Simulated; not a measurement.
## Convergence study of the plane-wave cutoff for I (Cm, 4 atoms in the cell)

```xyz
4
Lattice="2.4022 -3.6459 0.0000 2.4022 3.6459 0.0000 0.0000 0.0000 9.8194" Properties=species:S:1:pos:R:3 pbc="T T T"
I      4.0645     0.0000     8.7205
I      3.1421     0.0000     3.7608
I      1.6623     0.0000     6.0586
I      0.7399     0.0000     1.1489
```

Level of theory: PBE (plane waves, PAW).

Base settings: basis.ecutwfc = 420 eV; kpoints.mp_grid.grid = 4 4 1; hamiltonian.xc = pbe; hamiltonian.pseudopotentials = {kind: paw} (the program's default PAW files); scf.occupations.method = fermi_dirac; scf.occupations.width = 0.02 eV.

The second cell is the first with its lattice scaled by 0.98.

The mesh stays at the base's, so the ladder's end is converged at best in this setting alone.

The first pressure column holds the program's estimate of the finite-basis (Pulay) stress, which hides part of the cutoff error; the other is without it.

Only quantities that move along the ladder and can be compared are tabulated; the gap is left out on so coarse a mesh.

The count of work is k-points × plane waves × bands × iterations; it is no time. 

The starting cell has typed, rounded lattice constants, without a prior relaxation at this level. Its lattice was rescaled by up to half a per cent. One atom was moved a little off its site on purpose.

```tsv
basis.ecutwfc	free energy less the last step's (meV/atom)	energy of the compressed cell less the first (meV/atom)	pressure (GPa)	pressure without the Pulay estimate (GPa)	largest difference of a force vector from the last step's (eV/Å)	count of work / last
145 eV	96178.92	-90.45	5.36	-1453.28	4.144	0.078
170 eV	32778.55	460.51	0.52	-594.97	0.688	0.090
190 eV	13897.44	315.45	3.41	-283.37	0.670	0.11
210 eV	5748.19	160.97	-0.11	-130.88	0.082	0.11
230 eV	2417.80	28.04	0.20	-61.34	0.100	0.12
250 eV	959.42	26.36	0.83	-27.17	0.031	0.14
295 eV	101.96	23.15	0.81	-3.31	0.008	0.16
335 eV	9.27	25.57	0.80	0.32	0.001	0.19
380 eV	1.64	25.74	0.80	0.79	0.000	0.23
420 eV	1.13	25.73	0.80	0.79	0.000	0.27
460 eV	0.53	25.74	0.80	0.79	0.000	0.31
505 eV	0.23	25.73	0.80	0.80	0.000	0.35
565 eV	0.16	25.73	0.80	0.80	0.000	0.42
630 eV	0.10	25.73	0.80	0.80	0.000	0.49
735 eV	0.08	25.74	0.80	0.80	0.000	0.62
840 eV	0.04	25.73	0.80	0.80	0.000	0.76
1010 eV	0.00	25.73	0.80	0.80	0.000	1.0
```

Coarsest basis.ecutwfc that holds the pressure without the Pulay estimate within 0.1 GPa of the last step, with all finer ones: 380 eV, at 0.23 of the last step's count of work; the step before is off by 0.48 GPa.

Coarsest basis.ecutwfc that holds the forces within 0.005 eV/Å of the last step, with all finer ones: 335 eV, at 0.19 of the last step's count of work; the step before is off by 0.008 eV/Å.

Coarsest basis.ecutwfc that holds the pressure within 0.1 GPa of the last step, with all finer ones: 250 eV, at 0.14 of the last step's count of work; the step before is off by 0.60 GPa.

The energy difference between the two cells stays within 1 meV/atom of the last step's from 335 eV on, the total only from 460 eV on: much of the error is common to both cells and cancels.

At the lowest cutoff the pressure without the Pulay estimate lies 1450 GPa under the last step's, the usual sign of Pulay stress in an incomplete plane-wave basis.

Keys are those of the program.
